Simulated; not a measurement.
Run on a (110) slab of Tc (cut from a parent of space group no. 194; 10 atoms in the cell): self-consistent single point.

Computed with PBE, PAW files (plane waves).

```yaml
crystal:
  lattice:
    - [4.35095, 0.00000, 0.00000]
    - [0.00000, 4.69250, 0.00000]
    - [0.00000, 0.00000, 21.47320]
  atoms:
    - { symbol: Tc, position: [0.75000, 0.58333, 0.37256] }
    - { symbol: Tc, position: [0.25000, 0.91667, 0.37256] }
    - { symbol: Tc, position: [0.75000, 0.08333, 0.43628] }
    - { symbol: Tc, position: [0.25000, 0.41667, 0.43628] }
    - { symbol: Tc, position: [0.75000, 0.58333, 0.50000] }
    - { symbol: Tc, position: [0.25000, 0.91667, 0.50000] }
    - { symbol: Tc, position: [0.75000, 0.08333, 0.56372] }
    - { symbol: Tc, position: [0.25000, 0.41667, 0.56372] }
    - { symbol: Tc, position: [0.75000, 0.58333, 0.62744] }
    - { symbol: Tc, position: [0.25000, 0.91667, 0.62744] }
```

Reference input (self-consistent single point, DFT, PBE, plane waves, PAW files): basis.ecutwfc = 500 eV; kpoints.mp_grid.grid = 5 5 1; hamiltonian.xc = pbe; hamiltonian.pseudopotentials = {kind: paw} (the program's default PAW files); scf.occupations.method = cold; scf.occupations.width = 0.2 eV; efield.axis = 3; efield.dipole_correction = true. This run's input differs from it in these lines:

```diff
@@ -32,3 +32,3 @@
     method: cold
-    width: 0.2
+    width: 0.03
 output:
```

Output, abridged:

```
SCF iter   1: F=—  HF=-53982.671365 eV  |F-HF|=—  |Δ(HF+E_count)|=         —  Δρ=5.55e-2  dr2=1.21e2  ethr=3.10e-3  p=0.000 e·Å  D=8.11e-14 V/Å  ΔV_dip=-0.00 eV  dr2_dipole=2.55e-10  V_vac-E_F(+/−)=8.58/8.58 eV  ⟨swp⟩=10.1  Hψ=4069  notcnv=0
all-band conjugate gradients solve this SCF's bands
efield: sawtooth ramp at fractional position 0.9500 (placed from the atoms, in the widest stretch of the axis that holds none …
   [... lines left out ...]
SCF iter  11: F=-53972.855466 eV  HF=-53972.855466 eV  |F-HF|=1.36e-8  |Δ(HF+E_count)|=   2.24e-7  S|Δr|=    0.00e0  Δρ=2.14e-6  dr2=2.93e-8  ethr=6.67e-11  p=0.000 e·Å  D=5.19e-9 V/Å  ΔV_dip=-0.00 eV  dr2_dipole=4.30e-12  V_vac-E_F(+/−)=4.29/4.29 [...]
the last iteration of the SCF fills more bands at one k-point than at another …
SCF 1 converged in 11 iterations: F = -53972.855466 eV  dr2 = 2.93e-8
Stability not checked (fill_not_monotonic)
Free energy (F): -53972.855466 eV
Internal energy: -53972.858811 eV  (E = F + TS)
E sigma→0 (E₀):  -53972.856581 eV
Entropy (-TS):   0.003346 eV (0.335 meV/atom)
Fermi energy:    4.558838 eV
Dipole field:    D = -0.000002 V/Å  (p = -0.000005 e·Å, saw-weighted, corrected)
Work function:   Φ+ = 4.2906 eV   Φ− = 4.2906 eV
Levels:          The Fermi level and band energies are counted from a zero that moves with the ramp; work functions are not
--- Forces (eV/Å), atoms counted from 1 ---
   [... lines left out ...]
  atom   4  Tc     0.00000000     0.56648629    -0.75797930
  atom   5  Tc     0.00000000    -0.06456510     0.00000180
  atom   6  Tc     0.00000000     0.06456510     0.00000180
  atom   7  Tc     0.00000000    -0.56648452     0.75797979
  atom   8  Tc     0.00000000     0.56648452     0.75797979
  atom   9  Tc     0.00000000     0.83122250    -0.81441451
  atom  10  Tc     0.00000000    -0.83122250    -0.81441451
```

The run converged in 11 iterations. Against the reference run the free energy hardly moves (within 1 meV/atom) and the largest force goes from 1.135 to 1.164 eV/Å. Both runs use the same 5 × 5 × 1 mesh, which is coarse for a metal at a width of 0.03 eV, so the change in force may owe as much to the mesh as to the smearing. Only a denser mesh would tell them apart.

The starting cell comes from a database of computed structures (which also holds hypothetical and non-ambient phases and stackings), without a prior relaxation at this level. The slab is cut from that crystal, and its faces are unrelaxed. Its lattice was rescaled in the plane by a random factor within 2.5 % of one. Spin polarisation is off. Forces in this geometry exceed 1 eV/Å.

Cost on one core of a shared machine: roughly 40 s.

Keys are those of the program.
